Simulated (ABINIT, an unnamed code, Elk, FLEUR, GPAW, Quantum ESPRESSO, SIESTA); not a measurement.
## NbIr (P4/mmm, 2 atoms in the cell) computed with different codes at matched settings

Self-consistent single point, at a second geometry (lattice scaled by 0.98). First geometry:

```
NbIr
1.0
    2.87823     0.00000     0.00000
    0.00000     2.87823     0.00000
    0.00000     0.00000     3.87415
Nb Ir
1 1
Direct
  0.50000   0.50000   0.50000
  0.00000   0.00000   0.00000
```

Shared settings, as the unnamed code writes them: kpoints.mp_grid.grid = 9 9 7; scf.occupations.method = fermi_dirac; scf.occupations.width = 0.0073 Ry. Potentials and cutoffs stand in the table.

```tsv
code	model	ΔF from the first geometry (meV/atom)	pressure (GPa)	cutoff
FLEUR	LDA (Perdew-Zunger), all-electron FLAPW (FLEUR), scalar-relativistic valence	-23.0	–	Kmax 4.1 1/bohr
SIESTA	LDA PW92, numerical atomic orbitals DZP, PseudoDojo LDA standard norm-conserving potentials (rewritten from UPF to PSML)	-30.6	3.94	grid 350 Ry
ABINIT	LDA (PW92), norm-conserving pseudopotentials (PseudoDojo nc-sr-04 LDA standard)	-29.2	3.69	41 Ha
Quantum ESPRESSO	LDA (PW92), PseudoDojo standard norm-conserving (LDA) pseudopotentials	-29.2	3.71	85 Ry
unnamed code	LDA (PW92), PAW files made with PBE	-28.8	3.77	default
GPAW	LDA (Perdew-Wang 92), GPAW PAW datasets LDA (gpaw-data 1.0.1)	-37.8	1.71	550 eV
Elk	LDA (PW92), all-electron FP-LAPW, Elk's shipped species files, LAPW+lo basis	-32.5	–	rgkmax 7.5
```

A dash marks a value that a program does not give, or that is left out as unsure.

On the unnamed code's run: spin-orbit coupling is off. Spin polarisation is off.

The spread over the programs that give each value: ΔF from the first geometry within 14.8 meV/atom; pressure within 2.23 GPa.

SIESTA uses small atom-centred bases, whose incompleteness enters pressures, forces and empty levels differently from a plane-wave cutoff. FLEUR and Elk treat all electrons, but the usual bases taken here (sphere radii, linearisation, local orbitals, empty states) were not tested for convergence, so the values are no reference for the others. The unnamed code's pressure is given at a fixed set of plane waves, as the other plane-wave codes print theirs. In the pressure, GPAW (by 1.99) lies more than 1 GPa from the median of the plane-wave programs.

The starting cell comes from a database of computed structures (which also holds hypothetical and non-ambient phases and stackings), without a prior relaxation at this level. For this run, on top of that: lattice scaled by 0.98.

Keys are those of the unnamed code.
